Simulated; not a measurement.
# (Si,Ge,Sn): Sn$_{3}$Ge$_{3}$Si$_{2}$

A 32-atom cell of (Si,Ge,Sn) started in the diamond structure, site fractions Si 0.250, Ge 0.375, Sn 0.375, short-range order 0.00 among the nearest mixed sites of the first mixed sublattice (0 is random, a negative value favours unlike neighbours), space group P1 at the end.

The mixing enthalpy is taken against the end members in the diamond type, relaxed in the same cell and mesh.

Level of theory: PBE (plane waves to 420 eV, PAW). No spin–orbit coupling. Its k-point mesh 3×3×3, Fermi–Dirac width 0.01 eV.

The volume per atom is 27.18 Å³, the Ge–Si bonds (within 1.22 times the sum of covalent radii) is 2.485 Å on average, from 2.427 to 2.527 (18) and the Ge–Sn bonds (within 1.22 times the sum of covalent radii) is 2.664 Å on average, from 2.611 to 2.710 (14). The Sn–Sn bonds (within 1.22 times the sum of covalent radii) is 2.808 Å on average, from 2.774 to 2.851 (12) and the Si–Sn bonds (within 1.22 times the sum of covalent radii) is 2.611 Å on average, from 2.564 to 2.629 (10). The mixing enthalpy per site of the mixed sublattice is 96 meV, the departure of the mean lattice parameter from Vegard's line comes out as under 0.15 %, inside the noise of the relaxations and the PBE gap over the mesh and listed points off it comes out as closed or nearly so.

```yaml
crystal:
  lattice:
    - [-6.02055, 6.02200, 6.01812]
    - [6.01471, -6.01700, 6.00730]
    - [6.01015, 6.00660, -6.01316]
  atoms:
    - { symbol: Ge, position: [0.99344, 0.24054, 0.75279] }
    - { symbol: Sn, position: [0.98198, 0.49290, 0.49910] }
    - { symbol: Si, position: [0.00519, 0.76459, 0.24979] }
    - { symbol: Si, position: [0.22764, 0.99077, 0.72539] }
    - { symbol: Ge, position: [0.01378, 0.99433, 0.99252] }
    - { symbol: Sn, position: [0.25726, 0.25345, 0.50481] }
    - { symbol: Si, position: [0.26369, 0.50332, 0.25051] }
    - { symbol: Ge, position: [0.50275, 0.73365, 0.72703] }
    - { symbol: Sn, position: [0.22669, 0.73538, 0.00137] }
    - { symbol: Si, position: [0.49772, 0.99279, 0.51563] }
    - { symbol: Sn, position: [0.50182, 0.27020, 0.26882] }
    - { symbol: Ge, position: [0.75068, 0.51115, 0.75468] }
    - { symbol: Sn, position: [0.50336, 0.51893, 0.99785] }
    - { symbol: Si, position: [0.75448, 0.75131, 0.50634] }
    - { symbol: Sn, position: [0.76379, 0.99552, 0.26702] }
    - { symbol: Sn, position: [0.75034, 0.24880, 0.98226] }
    - { symbol: Ge, position: [0.23663, 0.48466, 0.00116] }
    - { symbol: Sn, position: [0.26055, 0.75980, 0.75033] }
    - { symbol: Ge, position: [0.25009, 0.98906, 0.49650] }
    - { symbol: Sn, position: [0.47831, 0.23768, 0.97913] }
    - { symbol: Ge, position: [0.23611, 0.25502, 0.24144] }
    - { symbol: Si, position: [0.51190, 0.51044, 0.74574] }
    - { symbol: Ge, position: [0.50760, 0.74732, 0.49100] }
    - { symbol: Sn, position: [0.75639, 0.98454, 0.98715] }
    - { symbol: Sn, position: [0.49670, 0.99893, 0.27114] }
    - { symbol: Ge, position: [0.74275, 0.24721, 0.72849] }
    - { symbol: Si, position: [0.75016, 0.52571, 0.52186] }
    - { symbol: Si, position: [0.98529, 0.75273, 0.00520] }
    - { symbol: Ge, position: [0.77158, 0.74661, 0.27282] }
    - { symbol: Ge, position: [0.99473, 0.98996, 0.73985] }
    - { symbol: Ge, position: [0.00878, 0.25448, 0.52331] }
    - { symbol: Sn, position: [0.01778, 0.51822, 0.24901] }
```
